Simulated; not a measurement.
zinc blende CdS, (110) cell, strained to MgSe (CdS held in this type, which need not be the stable form; held in plane at the PBE lattice of zinc blende MgSe, whose bulk form is rock salt): strain +1.17 and +1.17 % in plane, -1.05 % along the normal after relaxing.

```xyz
4
Lattice="4.2393 0.0000 0.0000 0.0000 5.9949 0.0000 0.0000 0.0000 4.1463" Properties=species:S:1:pos:R:3 pbc="T T T"
Cd     0.0000     0.0131     0.0000
S      2.1196     1.4857     0.0000
Cd     2.1196     3.0105     2.0731
S      0.0000     4.4831     2.0731
```

Methods: PBE (plane waves to 420 eV, PAW); r2SCAN (plane waves to 500 eV, PAW); PBE with spin-orbit coupling (plane waves to 420 eV, PAW); HSE06 (plane waves to 420 eV, PAW). Geometries and values that name no level are of the first. Values not marked SOC have no spin–orbit coupling; PBE gaps are too small against experiment. Its k-point mesh 7×5×8, Fermi–Dirac width 0.01 eV. HSE06 ran on meshes of its own (5×4×5); its edges and gaps are taken over the mesh and over extra points off it, mostly where PBE has its edges.

All levels ran on one geometry.

```
level     mesh  gap (eV)  valence edge over the mean potential (eV)  conduction edge (eV)
-------  -----  --------  -----------------------------------------  --------------------
PBE      7×5×8      0.96                                       0.85                  1.81
r2SCAN   7×5×8      1.40                                       0.59                  1.99
HSE06    5×4×5      1.96                                       0.22                  2.17
PBE+SOC  7×5×8      0.95                                       0.86                  1.81
```
